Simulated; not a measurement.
Start of a relaxation of AlN-ML on AlN-ML (facing Al atop N and N atop Al, held by symmetry; AlN-ML a predicted or substrate-bound sheet, here free):

```yaml
crystal:
  lattice:
    - [3.12142, 0.00000, 0.00000]
    - [-1.56071, 2.70323, 0.00000]
    - [0.00000, 0.00000, 21.35000]
  atoms:
    - { symbol: Al, position: [0.33333, 0.66667, 0.42155] }
    - { symbol: N, position: [0.66667, 0.33333, 0.42155] }
    - { symbol: Al, position: [0.66667, 0.33333, 0.57845] }
    - { symbol: N, position: [0.33333, 0.66667, 0.57845] }
```

Level of theory: PBE+D3(BJ) (plane waves to 420 eV, PAW). Spin–orbit coupling is left out. Its k-point mesh 12×12×1, Fermi–Dirac width 0.01 eV. A dipole correction is on.

Held fixed: the whole cell; free forces relaxed under 0.012 eV/Å.

What does it relax into, and how much energy is released?

The energy falls by 0.696 eV, and the end has space group P-3m1, which the start had and the run cannot lower; the largest move of an atom within the cell is 0.646 Å (Al1).

```yaml
crystal:
  lattice:
    - [3.12142, 0.00000, 0.00000]
    - [-1.56071, 2.70323, 0.00000]
    - [0.00000, 0.00000, 21.35000]
  atoms:
    - { symbol: Al, position: [0.33333, 0.66667, 0.45182] }
    - { symbol: N, position: [0.66667, 0.33333, 0.44623] }
    - { symbol: Al, position: [0.66667, 0.33333, 0.54819] }
    - { symbol: N, position: [0.33333, 0.66667, 0.55376] }
```
